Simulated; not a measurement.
A stack in vacuum: 3 layers of CaF2-ML, started at parallel, no shift (facing atoms over hollows or bridges; CaF2-ML a predicted or substrate-bound sheet, here free).

Method: PBE+D3(BJ) (plane waves to 420 eV, PAW). Scalar-relativistic, without spin–orbit coupling; PBE gaps are too small against experiment. Its k-point mesh 9×9×1, Fermi–Dirac width 0.01 eV. A dipole correction is on.

Question: Predict its spacing and gap.

Answer: 
```
Item                                                                                                           Value
---------------------------------------------------------------------  ---------------------------------------------
gap between facing atomic planes                                                                        2.42, 2.42 Å
step of the vacuum level across the stack (top less bottom)                                                  0.00 eV
PBE gap over the mesh and listed points off it                         6.79 eV, indirect (lowest direct gap 6.80 eV)
valence and conduction edges under the vacuum level of the lower face                               8.72 and 1.94 eV
```
